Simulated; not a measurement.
Several settings converged on a (001) slab of Mg3Sb2 (cut from a parent of space group no. 164; 5 atoms in the cell)

```
Mg3Sb2
1.0
    4.54632     0.00000     0.00000
   -2.27316     3.93723     0.00000
    0.00000     0.00000    19.27649
Mg Sb
3 2
Cartesian
  0.00000   0.00000   9.63818
  0.00000   2.62482   7.00000
  2.27316   1.31241  12.27648
  0.00000   2.62482  11.28168
  2.27316   1.31241   7.99469
```

Base method: PBE (plane waves, PAW).

Base settings: basis.ecutwfc = 30.9 Ry; kpoints.mp_grid.grid = 6 6 1; hamiltonian.xc = pbe; hamiltonian.pseudopotentials = {kind: paw} (the program's default PAW files); scf.occupations.method = fermi_dirac; scf.occupations.width = 0.0015 Ry.

The count of work is k-points × plane waves × bands × iterations; it is no time. 

**The k-point mesh**

Only quantities that move along the ladder and can be compared are tabulated.

```csv
kpoints.mp_grid.grid,free energy less the last step's (meV/atom),largest difference of a force vector from the last step's (eV/Å),count of work / last
2 2 1,423.16,0.243,0.10
3 3 1,97.42,0.120,0.10
4 4 1,33.40,0.048,0.11
5 5 1,11.15,0.018,0.19
6 6 1,4.43,0.012,0.23
7 7 1,2.07,0.007,0.27
8 8 1,0.79,0.003,0.33
10 10 1,0.19,0.001,0.47
11 11 1,0.10,0.001,0.53
13 13 1,0.03,0.000,0.70
16 16 1,0.00,0.000,1.0
```

Coarsest kpoints.mp_grid.grid that holds the forces within 0.005 eV/Å of the last step, with all finer ones: 8 8 1, at 0.33 of the last step's count of work; the step before is off by 0.007 eV/Å.

Coarsest kpoints.mp_grid.grid that holds the free energy within 0.5 meV/atom of the last step, with all finer ones: 10 10 1; the step before is off by 0.79 meV/atom.

**The depth of the slab**

The mesh stays at the base's, so the ladder's end is converged at best in this setting alone.

Only quantities that move along the ladder and can be compared are tabulated.

```tsv
atoms	gap on the mesh (eV)	count of work / last
5	0.208	0.083
10	0.383	0.23
15	0.465	0.56
20	0.421	1.0
```

Smallest size that holds the gap on the mesh within 0.1 eV of the last step, with all finer ones: 10, at 0.23 of the last step's count of work; the step before is off by 0.21 eV.

On the base run: the starting cell has typed, rounded lattice constants, without a prior relaxation at this level. The slab is cut from that crystal, and its faces are unrelaxed. Its lattice was rescaled by up to half a per cent. Spin-orbit coupling is off.

Keys are those of the program.
